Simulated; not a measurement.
Cell and atoms of liquid or glassy (it is in mid-quench) Si24O48Ir: The frame is taken from the quench, at a set temperature of 2537 K (mean kinetic temperature of the ramp that ends there 2580 K), run with the CHGNet potential and a short-range wall. O atoms were pushed apart under 1.9 Å during the dynamics, to hinder bonds among them. The volume is set by the preparation, not predicted. It is a model cell: composition and starting density were chosen by hand, and all elements were melted together. Levels lie close to the Fermi energy in this frame, and no moments were tried. The stretch lasted under a few ps.

```
IrO48Si24
1.0
   10.32137     0.00000     0.00000
    0.00000    10.32137     0.00000
    0.00000     0.00000    10.32137
Si O Ir
24 48 1
Direct
  0.02328   0.38492   0.96042
  0.14183   0.17978   0.55219
  0.26855   0.96273   0.12921
  0.44764   0.89816   0.33016
  0.34476   0.43137   0.96697
  0.77368   0.02256   0.60374
  0.22200   0.33940   0.33118
  0.74462   0.87470   0.35321
  0.46388   0.11288   0.54727
  0.21941   0.75385   0.26941
  0.21073   0.56744   0.49617
  0.68311   0.68858   0.81671
  0.01182   0.40376   0.66361
  0.59112   0.27886   0.96906
  0.01344   0.53626   0.21972
  0.61244   0.52043   0.05593
  0.88808   0.90037   0.86222
  0.37062   0.68205   0.74730
  0.14809   0.16158   0.96397
  0.71813   0.49117   0.64759
  0.48383   0.20308   0.25436
  0.72698   0.57394   0.32927
  0.63140   0.20254   0.68484
  0.21639   0.91233   0.85493
  0.86420   0.39941   0.66824
  0.10237   0.66181   0.15110
  0.19610   0.33695   0.97973
  0.83775   0.00412   0.74698
  0.28362   0.87727   0.99559
  0.37643   0.75484   0.28713
  0.92419   0.46251   0.08565
  0.56407   0.18832   0.11857
  0.76216   0.17862   0.60154
  0.78352   0.92454   0.49394
  0.49756   0.27041   0.62439
  0.39625   0.02333   0.21577
  0.72703   0.72063   0.34871
  0.17173   0.69086   0.41558
  0.53090   0.71888   0.75158
  0.61016   0.45932   0.75470
  0.30459   0.61523   0.60195
  0.61726   0.02467   0.65215
  0.28573   0.14022   0.57014
  0.35632   0.27431   0.26172
  0.27703   0.45472   0.42067
  0.64893   0.62978   0.97189
  0.75717   0.80665   0.87904
  0.67618   0.38914   0.97356
  0.14152   0.45058   0.24747
  0.81430   0.97015   0.24059
  0.07459   0.26889   0.66810
  0.59898   0.92431   0.29550
  0.56073   0.15218   0.39970
  0.30812   0.80652   0.77043
  0.18971   0.09288   0.09074
  0.93664   0.97059   0.99029
  0.09771   0.24149   0.41309
  0.08422   0.84852   0.81178
  0.42711   0.95579   0.47940
  0.69996   0.49625   0.47039
  0.30097   0.52340   0.85376
  0.23104   0.07766   0.86570
  0.07229   0.48571   0.54637
  0.44360   0.29477   0.92746
  0.64464   0.52228   0.20906
  0.77266   0.62833   0.69767
  0.99064   0.21883   0.95415
  0.89106   0.54748   0.31603
  0.03627   0.43715   0.81535
  0.67485   0.21516   0.83818
  0.16242   0.87365   0.18869
  0.45386   0.49541   0.06117
  0.86918   0.11065   0.11864
```

Level of theory: PBE, scalar-relativistic without spin-orbit coupling (plane waves to 420 eV, PAW). Sampling: the zone centre alone; Fermi-Dirac width 0.1 eV; no spin polarisation, though the count of electrons is odd. One k-point is coarse where levels lie close to the Fermi energy, as here: forces can move by some tenths of an eV/Å on a denser mesh.

Problem. What static pressure (without the ions' kinetic part) does the frame have on this sampling and cutoff?

Solution. -0.47 GPa

Problem. What forces act on the atoms?

Solution. 
```csv
atom,Fx,Fy,Fz
Si1,-1.36,0.53,1.00
Si2,-2.71,-0.28,0.76
Si3,1.13,2.84,-2.81
Si4,1.86,2.26,0.95
Si5,2.20,-2.97,-2.16
Si6,-1.18,2.29,4.04
Si7,-2.15,0.34,0.84
Si8,-0.90,3.46,-5.31
Si9,-1.24,-0.45,-2.79
Si10,-4.68,-4.79,0.01
Si11,-3.12,-1.73,2.37
Si12,-3.38,-2.58,-0.11
Si13,-0.14,2.79,-0.04
Si14,-3.73,-9.70,-1.72
Si15,-0.54,0.81,-3.68
Si16,-1.18,-5.18,1.73
Si17,0.79,1.29,-0.87
Si18,3.17,-8.45,-2.57
Si19,-1.40,2.46,-0.45
Si20,1.51,-2.22,-1.84
Si21,5.47,-5.12,0.99
Si22,2.97,-4.55,3.26
Si23,0.72,0.48,2.98
Si24,0.67,-1.00,0.36
O25,-6.05,1.25,-1.43
O26,0.31,-0.79,3.03
O27,-0.40,-0.40,0.88
O28,1.98,-2.02,0.01
O29,1.19,0.62,0.47
O30,0.88,1.85,-0.10
O31,4.13,-0.95,-1.72
O32,0.31,1.66,-0.06
O33,2.03,2.03,-2.12
O34,1.22,-2.04,-1.14
O35,1.06,-3.97,-0.28
O36,-1.30,-2.39,0.66
O37,0.00,3.57,0.46
O38,-0.70,2.81,-3.46
O39,-0.25,-0.93,0.68
O40,0.53,-0.04,-2.33
O41,3.30,1.96,4.87
O42,-4.37,1.28,0.01
O43,4.30,-0.82,-0.11
O44,-4.97,2.77,0.66
O45,3.02,-2.25,-0.13
O46,1.66,4.96,-4.48
O47,2.75,2.18,-0.18
O48,4.78,9.12,4.39
O49,-0.29,-2.69,-0.73
O50,0.58,-0.84,1.40
O51,2.71,-4.87,-0.97
O52,-0.75,-2.21,0.95
O53,-3.17,1.71,-1.72
O54,-3.08,6.92,1.17
O55,0.15,0.56,2.93
O56,0.02,0.89,0.89
O57,2.91,1.36,-2.37
O58,-4.22,0.70,0.32
O59,-0.61,-0.06,-0.44
O60,-0.42,0.58,1.01
O61,0.82,3.23,-1.69
O62,-0.26,-1.19,-3.00
O63,1.72,2.37,-0.19
O64,-3.38,1.52,0.02
O65,0.10,-0.11,0.05
O66,0.42,2.90,1.06
O67,1.33,0.83,0.86
O68,-0.02,0.10,-0.46
O69,0.37,1.84,2.98
O70,-2.02,-1.32,0.34
O71,-0.79,0.22,4.00
O72,-1.03,0.46,1.00
Ir73,0.74,-2.89,-0.89
```
(forces in eV/Å)
